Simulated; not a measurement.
A run: Ti with a change (uniaxial strain ε_xx = +0.50 %); PBEsol, without spin-orbit coupling.

Input:

Input:
```yaml
crystal:
  lattice:
    - [2.9161434567, 0, 0]
    - [-1.4580717284, 2.5128898653, 0]
    - [0, 0, 4.5929591804]
  atoms:
    - { symbol: Ti, position: [0.6666666667, 0.3333333333, 0.75] }
    - { symbol: Ti, position: [0.3333333333, 0.6666666667, 0.25] }
basis: { ecutwfc: 420, ecutrho_ratio: 4, xc_grid: 2, fft_grid_basis: typed }
kpoints: { mp_grid: { grid: [23, 23, 13] } }
hamiltonian:
  xc: pbesol
  dispersion: none
  pseudopotentials: { kind: paw }
scf: { occupations: { method: fermi_dirac, width: 0.1 }, convergence: { dr2_threshold: 0.0000000002 } }
relax: { f_tol: 0.005, max_steps: 50 }
output: { forces: true, stress: true }
checkpoint: { write: state.ck, write_every: 1000 }
```

Output (explanatory and most iteration lines left out):

```
Relaxation: its limit of steps is 50 (relax.max_steps)
Pseudopotential: Ti, paw, valence charge 12
Crystal: 2 atoms, lattice volume = 33.657 Å³
Basis set: ecut = 420 eV, 627 PW (Γ), exchange–correlation on 40×40×64 points (8 copies of the dense FFT grid, shifted against one another)
Bands: 16, of which v1, the nominal top of the filled ones, is band 12 counted from 1 (11 counted from 0)
Symmetry: 8 space group operations
Space group: Cmcm (ITA 63), of the structure as read, at distance tolerance 3.2e-5 Å
k-points: 1008 of 6877
Functional: x = pbesol(κ = 0.804, μ = 0.12345679012345678), c = pbesol(β = 0.046)
SCF iter   1: F=—  HF=-4947.833044 eV  |F-HF|=—  |Δ(HF+E_count)|=         —  Δρ=7.83e-3  dr2=1.59e-2  ethr=1.77e-3  ⟨swp⟩=3.6  Hψ=65248  notcnv=0
SCF iter   2: F=—  HF=-4947.828435 eV  |F-HF|=—  |Δ(HF+E_count)|=   4.61e-3  Δρ=3.49e-3  dr2=3.30e-3  ethr=6.61e-5  ⟨swp⟩=2.2  Hψ=27353  notcnv=0
SCF 1 converged in 7 iterations: F = -4947.827500 eV  dr2 = 2.13e-12
relax step   1: F+E_penalty+E_count = -4947.82749969 eV  Δ(F+E_penalty+E_count) = +0.000e0 eV  max|allowed force component| = 1.432e-2 eV/Å  Δτ_max = 0.0000 Å  (7 SCF iters, accepted)
Crystal: 2 atoms, lattice volume = 33.657 Å³
SCF iter   1: F=—  HF=-4947.827617 eV  |F-HF|=—  |Δ(HF+E_count)|=         —  Δρ=3.75e-4  dr2=3.19e-5  ethr=1.14e-7  ⟨swp⟩=2.0  Hψ=60602  notcnv=0
SCF iter   2: F=—  HF=-4947.827580 eV  |F-HF|=—  |Δ(HF+E_count)|=   3.66e-5  Δρ=1.36e-4  dr2=1.83e-6  ethr=1.14e-7  ⟨swp⟩=2.0  Hψ=25521  notcnv=0
SCF 2 converged in 6 iterations: F = -4947.827578 eV  dr2 = 5.00e-13
relax step   2: F+E_penalty+E_count = -4947.82757769 eV  Δ(F+E_penalty+E_count) = -7.800e-5 eV  max|allowed force component| = 2.692e-3 eV/Å  Δτ_max = 0.0046 Å  (6 SCF iters, accepted)
SCF converged after 6 iterations
Free energy (F): -4947.827578 eV
Internal energy: -4947.753105 eV  (E = F + TS)
E sigma→0 (E₀):  -4947.790341 eV
Entropy (-TS):   -0.074473 eV (-37.236 meV/atom)
Fermi energy:    13.736478 eV
--- Forces (eV/Å), atoms counted from 1 ---
  atom   1  Ti    -0.00000000     0.00269227     0.00000000
  atom   2  Ti     0.00000000    -0.00269227     0.00000000
--- Stress (GPa, compression-positive) ---
       -0.856733      -0.000000      -0.000000
       -0.000000      -0.486642       0.000000
       -0.000000       0.000000      -0.403426
  P = ⅓ Tr σ = -0.5823 GPa (-5.823 kbar)
--- Relaxed structure (2 steps of the walk, 2 accepted, 0 SCFs on fresh bases) ---
  atoms:
    - { symbol: Ti, position: [0.6675794403920555, 0.3351588807841112, 0.7499999999999999] }
    - { symbol: Ti, position: [0.33242055960794425, 0.6648411192158886, 0.25] }
```

Stability against distortions was not tested. All final runs are without spin polarisation. The cell was made from Ti in the hcp (Mg type) structure (space group P6_3/mmc, No. 194) by this change: uniaxial strain ε_xx = +0.50 %.
